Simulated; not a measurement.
Ge (space group Pm-3n, No. 223; a hypothetical phase, not in the database extracts checked)

Ge is modelled in the cubic space group Pm-3n (No. 223), Pearson symbol cP8. Conventional cell: a = 5.3226 Å, b = 5.3226 Å, c = 5.3226 Å, α = 90.00°, β = 90.00°, γ = 90.00°. Ge1 on 6c is coordinated by 2 Ge at 2.661 Å and 4 Ge at 2.975 Å. Ge2 on 2a is coordinated by 12 Ge at 2.975 Å. (Neighbours: up to the widest gap in distance over summed covalent radii, below 1.35, at either atom.)

Level of theory: PBEsol (plane waves to 420 eV, PAW, without spin-orbit coupling). Γ-centred 9×9×9 mesh, Fermi–Dirac width 0.05 eV.

The volume per atom is 18.85 Å³ and the density is 6.40 g/cm³. The band gap is zero and the total energy is -4253.166 eV/atom (σ→0; compares only within this code and set-up).

Stability against distortions was not tested.

The program is a quantum-chemistry and plane-wave code.
